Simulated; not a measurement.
Consider HfO₂ in the fluorite structure (space group Fm-3m, No. 225; a = 5.044 Å).

The other end (x = 1) is ZrO₂ in the fluorite structure (space group Fm-3m, No. 225): 10.82 Å³/atom, gap 3.33 eV; this end may not be an ambient phase.

Computed with PBEsol/PAW, no SOC.

Base values:

| Quantity | Result |
|---|---|
| Shortest interatomic distance | 218.4 pm |
| Band gap | 3.69 eV |

One thing is altered: a fraction x = 0.25 of the Hf sites is given to Zr, ordered in a cell of 12 atoms (starting symmetry Cmmm) and fully relaxed.

Tabulated Pauling electronegativity and covalent radius: Hf 1.30, 1.75 Å; Zr 1.33, 1.75 Å.

Starting cell:

```
CELL_PARAMETERS angstrom
      0.00000    -2.52444    -2.52444
     -5.04889     2.52444    -2.52444
      5.04889     2.52444    -2.52444
ATOMIC_POSITIONS crystal
  Hf 0.00000 0.00000 0.00000
  Hf 0.50000 0.00000 0.50000
  Zr 0.50000 0.50000 0.00000
  Hf 0.00000 0.50000 0.50000
  O  0.50000 0.87500 0.12500
  O  0.00000 0.87500 0.62500
  O  0.00000 0.37500 0.12500
  O  0.50000 0.37500 0.62500
  O  0.50000 0.62500 0.37500
  O  0.00000 0.62500 0.87500
  O  0.00000 0.12500 0.37500
  O  0.50000 0.12500 0.87500
```

Task: What happens to the shortest interatomic distance and band gap?

Result: The shortest interatomic distance shrinks by 0.2 pm to 218.2 pm; the band gap drops by 0.28 eV (3.69 eV → 3.41 eV).

Each cell is one ordered arrangement of few atoms, which overstates ordering effects compared with a random alloy. With Hf present, leaving out spin-orbit coupling can change the band edges. No phonon test of stability was made. This is not the structure that HfO2 has at room temperature and ambient pressure. This is not the structure that ZrO2 has at room temperature and ambient pressure.
